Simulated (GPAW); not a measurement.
A self-consistent single point of Fe₄N (Pm-3m, 5 atoms in the cell) with GPAW.

Computed with PBEsol, GPAW PAW datasets PBEsol (made by gpaw-setup) (plane waves; GPAW).

The change in words: lattice scaled by 0.98. Reference geometry:
```
Fe4N
1.0
    3.67367     0.00000     0.00000
    0.00000     3.67367     0.00000
    0.00000     0.00000     3.67367
Fe N
4 1
Cartesian
  0.00000   1.83683   1.83683
  1.83683   0.00000   1.83683
  1.83683   1.83683   0.00000
  0.00000   0.00000   0.00000
  1.83683   1.83683   1.83683
```
Moments meant for the start (each program seeds them in its own way; μB, in the order of the atoms Fe Fe Fe Fe N): 4.0 4.0 4.0 4.0 0.0.

Reference input (self-consistent single point, DFT PBEsol, plane waves, GPAW PAW datasets PBEsol (made by gpaw-setup)): spinpol = true; mode = pw; ecut = 950 eV; xc = PBEsol; kpts = 7 7 7; mesh shift (steps) = 0 0 0; occupations.name = fermi-dirac; occupations.width = 0.1 eV; nbands = -11; convergence.forces = 0.001 eV/Å; symmetry.symmorphic = false; symmetry.tolerance = 0.0005. This run's input differs from it in these lines:

```diff
@@ -5,5 +5,5 @@
 atoms = Atoms(['Fe', 'Fe', 'Fe', 'Fe', 'N'],
-              cell=[[3.673670, 0.000000, 0.000000],
-                    [0.000000, 3.673670, 0.000000],
-                    [0.000000, 0.000000, 3.673670]],
+              cell=[[3.600197, 0.000000, 0.000000],
+                    [0.000000, 3.600197, 0.000000],
+                    [0.000000, 0.000000, 3.600197]],
               scaled_positions=[[0.000000, 0.500000, 0.500000],
```

The program printed (abridged):

```
     iter     time        total  log10-change:         magmom
                         energy   eigst   dens  force
iter:   1 --:--:--   -46.116278                          +16.0217
iter:   2 --:--:--   -47.140822   -0.81  -1.36           +12.3023
iter:   3 --:--:--   -47.016328   -1.75  -1.42           +9.5571
iter:   4 --:--:--   -47.213883   -2.31  -1.71           +8.1764
iter:   5 --:--:--   -47.300785   -2.74  -1.79           +7.8175
iter:   6 --:--:--   -47.516659   -1.85  -1.84           +7.0508
iter:   7 --:--:--   -47.475271   -2.85  -2.32           +7.2165
iter:   8 --:--:--   -47.486056   -3.51  -2.56           +7.0208
   [... lines left out ...]
iter:  50 --:--:--   -47.491441c  -7.26  -4.81c          +6.4300
iter:  51 --:--:--   -47.492121c  -4.87  -4.03c          +6.4162
iter:  52 --:--:--   -47.491882c  -5.40  -3.05           +6.4217
iter:  53 --:--:--   -47.491888c  -7.67c -3.37           +6.4181
iter:  54 --:--:--   -47.491881c  -7.97c -3.35           +6.4154
iter:  55 --:--:--   -47.491831c  -7.49c -3.34           +6.4108
iter:  56 --:--:--   -47.491779c  -7.85c -3.36           +6.4088
iter:  57 --:--:--   -47.491487c  -6.09  -3.39           +6.4098
iter:  58 --:--:--   -47.491485c  -7.89c -4.19c -23.40c   +6.4082
Converged after 58 iterations.

Dipole moment: (0.000000, 0.000000, 0.000000) |e|*Ang

Total magnetic moment: (0.000000, 0.000000, 6.408155)
Local magnetic moments:
   0 Fe ( 0.000000,  0.000000,  1.196273)
   1 Fe ( 0.000000,  0.000000,  1.196273)
   2 Fe ( 0.000000,  0.000000,  1.196273)
   3 Fe ( 0.000000,  0.000000,  2.823080)
   4 N  ( 0.000000,  0.000000, -0.001895)

Energy contributions relative to reference atoms: (reference = -139824.568491)

Kinetic:        +66.346396
Potential:      -55.619558
External:        +0.000000
XC:             -58.748255
Entropy (-ST):   -0.175211
Local:           +0.617537
SIC:             +0.000000
--------------------------
Free energy:    -47.579091
Extrapolated:   -47.491485

Spin contamination: 0.107345 electrons
Showing only first 2 kpts
                      Up                     Down
   [... lines left out ...]
Fermi level: 11.86861
No gap
   [... lines left out ...]

Forces in eV/Ang:
  0 Fe    0.00000   -0.00000    0.00000
  1 Fe   -0.00000    0.00000   -0.00000
  2 Fe   -0.00000   -0.00000    0.00000
  3 Fe    0.00000    0.00000    0.00000
  4 N     0.00000    0.00000    0.00000

Stress tensor:
    -0.159263    -0.000000     0.000000
    -0.000000    -0.159263     0.000000
     0.000000     0.000000    -0.159263
Stress (GPa, Voigt): [-25.5168 -25.5168 -25.5168   0.       0.      -0.    ]
```

The run converged in 58 iterations. GPAW prints stress with tension positive. Against the reference run the free energy goes up by 60.8 meV/atom and the size of the net moment goes from 1.52 to 1.28 μB/atom.

At such cutoffs GPAW's stress carries a finite-basis (Pulay) error, which enters relaxed cells too; its log prints stress with tension positive.

The starting cell comes from a database of computed structures (which also holds hypothetical and non-ambient phases and stackings), without a prior relaxation at this level. The reference cell is itself already compressed (about 8.9 GPa in its own run), so both moments belong to compressed Fe₄N, not to its equilibrium volume. For this run, on top of that: lattice scaled by 0.98. The magnetic order is the one reached from the typed start; others were not searched systematically.

Cost on one core of a shared machine: roughly 6 min.
